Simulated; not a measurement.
Functionals compared on NH3 on the 1x1 (111) surface of fcc Al, one in a 2x2 cell, started at the site 'top Al', in the program (plane waves, PAW). The structure was relaxed with PBE; the other rows are single points on it, each with its references at the same level. Cutoff 420 eV (500 eV for r2SCAN).

Set-up: 20 atoms, 7.0 Å thick at the start under the adsorbate (thin: gaps and levels are the slab's own); mesh 6x6x1; 0.1 eV smearing; dipole correction on; 8 atoms held, the rest relaxed; held to the start's symmetry, so lower structures may exist; no spin, no spin-orbit, no U, no dispersion correction. At the end it is bonded to Al. In PBE it is, or lies within 0.03 eV of, the lowest of the starts that converged. These notes are the PBE run's. Adsorption energies are against NH3(g). A negative adsorption energy means that the adsorbate is more stable on the surface than in its reference.

| functional | adsorption energy (eV) | work function of the top face (eV) | change of the work function (eV) | rough cost of the single point |
|---|---|---|---|---|
| PBE | -0.45 | 2.11 | -1.92 | – |
| RPBE | (withheld) | (withheld) | (withheld) | about 28 core-seconds (a rough figure) |
| r2SCAN | -0.53 | 1.95 | -2.13 | around 50 core-seconds (rough) |

Task: What belongs in the gaps?

Result: 
- RPBE, adsorption energy (eV): -0.25
- RPBE, work function of the top face (eV): 2.03
- RPBE, change of the work function (eV): -1.93

The program is a first-principles code.
